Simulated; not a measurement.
Ga on the Zn site in zinc-blende ZnS: one set of geometries, relaxed with PBE, evaluated (PAW, plane waves to 420 eV, 500 eV under r2SCAN) with PBE, r2SCAN.

Cell and caveats: 64-site cell; 2×2×2 shifted k-points; start: the Zn site; energies good to tenths of an eV.

```json
[
 {"quantity": "host gap (eV)", "PBE": "2.01", "r2SCAN": "2.56"},
 {"quantity": "ε(+1/0) above the VBM (eV)", "PBE": "not bound", "r2SCAN": "not settled"},
 {"quantity": "ε(0/−1) above the VBM (eV)", "PBE": "not bound", "r2SCAN": "not settled"}
]
```

PBE narrows the gap by 0.55 eV against r2SCAN, the highest level run.

"Not bound" means that the carrier spreads over host band states in this cell; a shallow level, bound over tens of ångströms, can't be resolved here.

The program is a quantum-chemistry and plane-wave code.
